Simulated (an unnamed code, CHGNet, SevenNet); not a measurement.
How the formation enthalpy of L1₂ (Cu3Au-type) YPd3 moves with the method

No measured value is used here.

| level (code) | value (eV/atom) |
|---|---|
| CHGNet 0.3.0 | -0.815 |
| SevenNet-0 | -0.867 |
| SevenNet-l3i5 | -0.870 |
| LDA (unnamed code) | ? |
| PBE (unnamed code) | -0.860 |
| PBEsol (unnamed code) | -0.864 |

Q: Fill in the missing entries.

A: 
- LDA (unnamed code), value (eV/atom): -0.890

Each level is taken at its own relaxed cell. The unnamed code's density-functional and Hartree–Fock values are scalar-relativistic unless marked +SOC, with PAW data made under PBE.

Machine-learned potentials (CHGNet 0.3.0, SevenNet-0, SevenNet-l3i5) are trained on DFT data: a solid inside that data is no test of them.
